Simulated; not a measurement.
Step by step: energy of one form of BN over another

This concerns the energy of one form of BN over another. The value is E(A) − E(B), in meV per atom.

A: BN (rock salt, Fm-3m), 2 atoms in the cell; this is a structure built by hand that this text hasn't matched to a measured one.
```xyz
2
Lattice="0.0000 1.7517 1.7517 1.7517 0.0000 1.7517 1.7517 1.7517 0.0000" Properties=species:S:1:pos:R:3 pbc="T T T"
B      0.0000     0.0000     0.0000
N      1.7517     1.7517     1.7517
```

B: BN (wurtzite, P6₃mc), 4 atoms in the cell. Conventional cell: a = b = 2.5546 Å, c = 4.2245 Å, α = β = 90.00°, γ = 120.00°.

Method: PAW, neutral cells at 0 K with nuclei at rest, on structures from PBE. The program runs with its default PAW set. Other levels take these structures, unless marked own geometry. The lattices are those relaxed with PBE, so at other levels the solids can be strained, which adds to the spread. A dispersion term (D3(BJ), or D4 for r2SCAN) was computed beside these levels and is taken off wherever the name lacks it. No phonons were computed, so the higher form may be unstable once its symmetry is let go.

Total energies of the cells in eV, at zero smearing width. They compare only within one column; the weights balance every element.

```csv
cell,atoms,weight,r2SCAN,r2SCAN (own geometry)
A: BN (rock salt),2,+2,-540.25076,-540.25207
B: BN (wurtzite),4,−1,-1087.93192,-1087.93626
```

r2SCAN: 2 × (-540.25076) − (-1087.93192) = 7.430 eV; dividing by 4 atoms gives 1858 meV/atom.

r2SCAN (own geometry): 2 × (-540.25207) − (-1087.93626) = 7.432 eV; dividing by 4 atoms gives 1858 meV/atom.

What follows from the r2SCAN value: Against the thermal energy at 300 K, k_BT = 25.9 meV, the difference of 1857.6 meV per atom is 72 k_BT. To turn the order at 1000 K, where k_BT = 86.2 meV, the higher one would need 22 k_B per atom more entropy.
